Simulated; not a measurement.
Fe4N, response to strain

Take Fe₄N (space group Pm-3m, No. 221; a = 3.6895 Å; ferromagnetic; a cell from a computed database, its experimental status unchecked) as the base. Axes: x, y, z lie along the cube axes.

Strains are applied to the cell and any free atomic positions relax; under biaxial strain the out-of-plane vector relaxes too.

Computed with Kohn–Sham DFT with the PBEsol functional, run with PAW and 420 eV plane waves, spin-orbit coupling left out.

Notes on the quantities. energy relative to the base: free energy F; pressure: mean of the normal stresses, compression positive.

```json
[
 {"change": "base", "energy relative to the base": "0 meV/atom", "volume per atom": "10.04 Å³", "pressure": "0.0 GPa"},
 {"change": "biaxial strain −2.95 %, plane normal [001], relaxed out of plane", "energy relative to the base": "+22 meV/atom", "volume per atom": "9.69 Å³", "pressure": "9.0 GPa"},
 {"change": "biaxial strain +2.42 %, plane normal [001], relaxed out of plane", "energy relative to the base": "+9.4 meV/atom", "volume per atom": "10.33 Å³", "pressure": "-3.5 GPa"},
 {"change": "uniaxial strain ε_xx = −3.04 %", "energy relative to the base": "(withheld)", "volume per atom": "9.74 Å³", "pressure": "(withheld)"},
 {"change": "uniaxial strain ε_zz = +2.81 %", "energy relative to the base": "+6.6 meV/atom", "volume per atom": "10.33 Å³", "pressure": "-3.6 GPa"}
]
```

Q: Some entries are withheld; estimate them.

A: 
- uniaxial strain ε_xx = −3.04 %, energy relative to the base: +10 meV/atom
- uniaxial strain ε_xx = −3.04 %, pressure: 7.1 GPa

The magnetic state is the one reached from the starting moments; the real material's order can differ, and small cells can't hold many antiferromagnetic ones. Without a gap, meshes like the base's 13×13×13 leave anisotropic stresses uncertain by several tenths of a GPa, and small strain energies with them. Whether these cells are dynamically stable was not tested.
